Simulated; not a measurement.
A structure of (CaO)9/(CdO)9 rock salt (001) superlattice on CdO off equilibrium:

```
CELL_PARAMETERS angstrom
      3.37113     0.00000     0.00000
      0.00000     3.37113     0.00000
      0.00000     0.00000    43.37153
ATOMIC_POSITIONS crystal
  Ca 0.00000 0.00000 0.00000
  O  0.50000 0.50000 0.00000
  Ca 0.50000 0.50000 0.05614
  O  0.00000 0.00000 0.05614
  Ca 0.00000 0.00000 0.11228
  O  0.50000 0.50000 0.11228
  Ca 0.50000 0.50000 0.16843
  O  0.00000 0.00000 0.16843
  Ca 0.00000 0.00000 0.22457
  O  0.50000 0.50000 0.22457
  Ca 0.50000 0.50000 0.28071
  O  0.00000 0.00000 0.28071
  Ca 0.00000 0.00000 0.33685
  O  0.50000 0.50000 0.33685
  Ca 0.50000 0.50000 0.39299
  O  0.00000 0.00000 0.39299
  Ca 0.00000 0.00000 0.44914
  O  0.50000 0.50000 0.44914
  Cd 0.50000 0.50000 0.50469
  O  0.00000 0.00000 0.50469
  Cd 0.00000 0.00000 0.55966
  O  0.50000 0.50000 0.55966
  Cd 0.50000 0.50000 0.61463
  O  0.00000 0.00000 0.61463
  Cd 0.00000 0.00000 0.66960
  O  0.50000 0.50000 0.66960
  Cd 0.50000 0.50000 0.72457
  O  0.00000 0.00000 0.72457
  Cd 0.00000 0.00000 0.77954
  O  0.50000 0.50000 0.77954
  Cd 0.50000 0.50000 0.83451
  O  0.00000 0.00000 0.83451
  Cd 0.00000 0.00000 0.88948
  O  0.50000 0.50000 0.88948
  Cd 0.50000 0.50000 0.94444
  O  0.00000 0.00000 0.94444
```

The numbers are results of PBE (plane waves to 420 eV, PAW), not measurements. Scalar-relativistic, without spin–orbit coupling. Its k-point mesh 9×9×1, Fermi–Dirac width 0.01 eV.

Question: What forces act on the atoms (eV/Å, in the order given), and what is the pressure?

Answer: 
```
atom     Fx     Fy      Fz
----  -----  -----  ------
Ca1   0.000  0.000  -0.460
O2    0.000  0.000   0.418
Ca3   0.000  0.000  -0.021
O4    0.000  0.000   0.033
Ca5   0.000  0.000  -0.005
O6    0.000  0.000  -0.002
Ca7   0.000  0.000   0.000
O8    0.000  0.000   0.001
Ca9   0.000  0.000   0.000
O10   0.000  0.000   0.000
Ca11  0.000  0.000   0.000
O12   0.000  0.000  -0.001
Ca13  0.000  0.000   0.005
O14   0.000  0.000   0.002
Ca15  0.000  0.000   0.021
O16   0.000  0.000  -0.033
Ca17  0.000  0.000   0.460
O18   0.000  0.000  -0.418
Cd19  0.000  0.000   0.098
O20   0.000  0.000  -0.080
Cd21  0.000  0.000  -0.019
O22   0.000  0.000  -0.043
Cd23  0.000  0.000  -0.001
O24   0.000  0.000   0.000
Cd25  0.000  0.000  -0.001
O26   0.000  0.000   0.000
Cd27  0.000  0.000   0.000
O28   0.000  0.000   0.000
Cd29  0.000  0.000   0.001
O30   0.000  0.000   0.000
Cd31  0.000  0.000   0.001
O32   0.000  0.000   0.000
Cd33  0.000  0.000   0.019
O34   0.000  0.000   0.043
Cd35  0.000  0.000  -0.098
O36   0.000  0.000   0.080
```

Pressure: 1.04 GPa.
